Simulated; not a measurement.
# Response to strain in CuI

The parent structure is CuI in the zinc blende structure (space group F-43m, No. 216; a = 5.939 Å). Axes: x, y, z lie along the cube axes.

Strains are applied to the cell and any free atomic positions relax; under biaxial strain the out-of-plane vector relaxes too.

The values are results of PBEsol, no spin-orbit coupling, not measurements.

Candidates:
(a) isotropic strain +0.95 %
(b) tensor shear ε_xz = +0.53 %
(c) biaxial strain +4.34 %, plane normal [111]

Notes on the quantities. energy relative to the base: free energy F.

Q: Order them by energy relative to the base, highest first.

A: (c) biaxial strain +4.34 %, plane normal [111] (+25 meV/atom), (a) isotropic strain +0.95 % (+3.1 meV/atom), (b) tensor shear ε_xz = +0.53 % (+0.2 meV/atom)

Relaxations started from symmetric cells, and stability against distortions was not tested. Competing phases were not computed, and the real material may leave this structure well within this range. The final runs are not spin-polarised.
